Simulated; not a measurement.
Cost and result by functional for the adsorption energy of Cl on the 1x1 (110) surface of bcc Ta, one in a 2x2 cell, started at the site 'hollow Ta-Ta-Ta', in the program (plane waves, PAW). Single points on the PBE structure, on one kind of machine; costs are rough ratios of the slab run's core time (references not counted) to the cheapest single point. r2SCAN's cost holds its higher cutoff (500 against 420 eV). Differences are taken against r2SCAN for comparison alone: no measured value is at hand, so the table doesn't rank accuracy.

Slab: 17 atoms, 6.8 Å thick at the start under the adsorbate (thin: gaps and levels are the slab's own); k 5x5x1, smearing 0.1 eV, dipole-corrected; 8 atoms held, the rest relaxed; held to the start's symmetry, so lower structures may exist; no spin, no spin-orbit, no U, no dispersion correction. At the end it is bonded to 4 Ta. In PBE it is, or lies within 0.03 eV of, the lowest of the starts that converged. These notes are the PBE run's. Adsorption energies are against ½ Cl2(g). A negative adsorption energy means that the adsorbate is more stable on the surface than in its reference.

```csv
functional,relative cost,adsorption energy (eV),less r2SCAN (eV)
RPBE,1,-2.97,0.67
r2SCAN,2,-3.64,0.00
PBE (the relaxed run's value),–,-3.20,0.44
```

The values span 0.67 eV, while the single points' costs differ by a factor of roughly 2. Differences are of unrounded values.

The program is an electronic-structure code.
